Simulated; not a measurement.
Input:

```xyz
6
Lattice="3.6239 0.0000 0.0000 -1.8119 3.1384 0.0000 0.0000 0.0000 11.1709" Properties=species:S:1:pos:R:3 pbc="T T T"
Sn     0.0000     2.0923     6.9836
Sn     1.8119     1.0461     1.3982
S      1.8119     1.0461     8.4562
S      0.0000     2.0923     2.8708
S      0.0000     0.0000    -0.0799
S      0.0000     0.0000     5.5055
```

Calculation: PBEsol+D3BJ with spin-orbit coupling, rigid bands (plane waves, PAW). Geometry: cell and atoms relaxed with PBEsol+d3bj.

Task: Predict the hole conductivity mass (n e² τ/σ) at 300 K, by direction if it differs.

Result: 4.0 (x), 4.0 (y), 0.30 (z) mₑ.

Task: Predict the electron conductivity mass (n e² τ/σ) at 300 K, by direction if it differs.

Result: 0.33 mₑ.

Task: And the band gap?

Result: 0.75 eV at this level; semilocal functionals usually fall short of the measured gap.

Rigid bands, one relaxation time for all states, no polarons. Geometry: cell and atoms relaxed with PBEsol+D3(BJ).

SnS2 (P6_3mc) is not the form stable at room temperature and pressure; it is a metastable, high-pressure, high- or low-temperature or hypothetical form. PBEsol with a dispersion correction tends to overbind, so the cell can be several per cent short, in bad cases over ten, which usually narrows a gap: SnS2 (P6_3mc).
